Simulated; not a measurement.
# WO$_{3}$ under load (space group Cmmm): band-edge transport data

Data:

```xyz
4
Lattice="3.8021 0.0135 0.0000 0.0135 3.8021 0.0000 0.0000 0.0000 3.7990" Properties=species:S:1:pos:R:3 pbc="T T T"
W      0.0000     0.0000     0.0000
O      0.0000     0.0000     1.8995
O      1.9011     0.0068     0.0000
O      0.0068     1.9011     0.0000
```

Calculation: PBEsol with spin-orbit coupling, rigid bands (plane waves, PAW). Condition of this run: uniaxial stress along [110] of -1 GPa (compression positive) (the target of the relaxation). Cell: cell and atoms relaxed with PBEsol, then loaded as said.

The band gap comes out as 0.39 eV, the electron conductivity mass (300 K, dilute) is 0.26 mₑ and the hole conductivity mass (300 K, dilute) comes out as 1.94 (x), 1.94 (y), 2.1 (z) mₑ. The effective density of states N_c (300 K) comes out as 7.2e18 cm⁻³ and the effective density of states N_v (300 K) is 6.4e20 cm⁻³. The density-of-states mass, electrons is 0.43 mₑ, the density-of-states mass, holes is 8.7 mₑ and the Seebeck coefficient, n-type 1e19 cm⁻³, 300 K is -218 μV/K. The best n-type power factor at 300 K for τ = 10 fs (best axis; densities from 1e16 to 1e21 cm⁻³ tried, whether or not they can be reached) comes out as 24 μW/(cm·K²) at 3e20 cm⁻³ and the Seebeck coefficient, p-type 1e19 cm⁻³, 300 K is 570 μV/K.

Rigid bands; masses and Seebeck coefficients take one relaxation time τ for all states and one kind of carrier; polarons and phonon drag are left out.

WO3 under load (space group Cmmm) is not the form stable at room temperature and pressure; it is a metastable, high-pressure, high- or low-temperature or hypothetical form.
